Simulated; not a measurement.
The reference is ZnGeP2 in the chalcopyrite structure (space group I-42d, No. 122; a = 5.374 Å, c = 10.625 Å). Axes: x, y, z lie along a, b, c of the conventional cell.

The values are results of LDA, no SOC, not measurements.

Modification: uniaxial strain ε_zz = −1.50 %, all other strain components held at zero, atoms relaxed at fixed cell.

Predict the stress tensor and what it implies for the stiffness.

Stress of the strained cell less that of the base (GPa, compression positive):
```
   1.02    0.00    0.00
   0.00    1.02    0.00
   0.00    0.00    2.12
```

Then −Δσ_ii/ε with ε = -0.0150 gives secant stiffness values (nonlinear terms included at this strain): C33 ≈ 141 GPa, C13 ≈ 68 GPa and C23 ≈ 68 GPa.

Stability against distortions was not tested.
